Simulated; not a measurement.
H on the 1x1 (110) surface of zinc-blende GaAs (cut with top plane As + Ga), one in a 2x1 cell, energies for each (46.7 Å²). Energies are against ½ H2(g), without zero-point or thermal terms; each row is named by its start.

Host crystal: zinc-blende GaAs, with a band gap (PBE, scalar-relativistic without spin-orbit coupling).

All values below come from PBE (plane waves to 420 eV, PAW).

Slab: 21 atoms, 8.6 Å thick at the start under the adsorbate (thin: gaps and levels are the slab's own); k 3x4x1, smearing 0.01 eV, dipole-corrected; 8 atoms held, the rest relaxed; each run with such symmetry as its start has; spin-polarised, no spin-orbit, no U, no dispersion correction.

A negative adsorption energy means that the adsorbate is more stable on the surface than in its reference. Starts that drift may end in the same place. All starts but the bridge have a mirror plane, which the relaxation keeps, so they may end on saddles rather than minima. The hollow As-As-Ga-Ga start ended at the same height and As–H distance as top As, but without a moment and slightly higher in energy: a different spin state, not a separate site. Heights count from the host atoms within 0.3 Å of the top one. Moments of ungapped slabs depend on the mesh.

```json
[
 {"starting site": "top As", "E_ads (eV)": "0.78", "height (Å)": "0.75", "nearest host atom (Å)": "As 1.53", "bonded to": "As", "change of the vacuum step (eV)": "…", "lateral drift (Å)": "0.6", "moment (μB)": "0.6"},
 {"starting site": "top Ga", "E_ads (eV)": "0.83", "height (Å)": "1.18", "nearest host atom (Å)": "Ga 1.57", "bonded to": "Ga", "change of the vacuum step (eV)": "0.49", "lateral drift (Å)": "1.4", "moment (μB)": "0.8"},
 {"starting site": "hollow As-As-Ga-Ga", "E_ads (eV)": "0.81", "height (Å)": "0.75", "nearest host atom (Å)": "As 1.53", "bonded to": "As", "change of the vacuum step (eV)": "-0.72", "lateral drift (Å)": "2.0", "moment (μB)": "0.0"},
 {"starting site": "hollow beside As (the adsorbate ended below the top plane of the host)", "E_ads (eV)": "1.27", "height (Å)": "-1.51", "nearest host atom (Å)": "As 1.55", "bonded to": "As", "change of the vacuum step (eV)": "-0.59", "lateral drift (Å)": "0.1", "moment (μB)": "0.0"},
 {"starting site": "bridge As-Ga (span 5.0 Å)", "E_ads (eV)": "0.66", "height (Å)": "…", "nearest host atom (Å)": "As 1.53", "bonded to": "As", "change of the vacuum step (eV)": "-0.34", "lateral drift (Å)": "2.0", "moment (μB)": "0.7"}
]
```

Q: Complete the blanks.

A: 
- top As, change of the vacuum step (eV): -0.57
- bridge As-Ga (span 5.0 Å), height (Å): 0.87
